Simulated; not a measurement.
Terminations of the (100) face of rutile-type MgF2 against the chemical potential of F. Δμ(F) runs from -5.28 eV (Mg-rich) to 0 (F-rich), a span set by the bulk's formation energy; reservoirs: ½ F2(g), hcp Mg. Values are surface energies in J/m², without vibrational terms. Labels give the top and bottom planes; other terminations than these are not in the comparison.

These are PBE (plane waves to 420 eV, PAW) values and carry that method's errors.

| Δμ(F) (eV) | F / F (stoichiometric) | Mg / Mg (excess 1 Mg) |
|---|---|---|
| -5.28 | 0.65 | 1.31 |
| -4.23 | 0.65 | 2.48 |
| -3.17 | 0.65 | 3.64 |
| -2.11 | 0.65 | 4.81 |
| -1.06 | 0.65 | 5.97 |
| 0.00 | 0.65 | 7.14 |
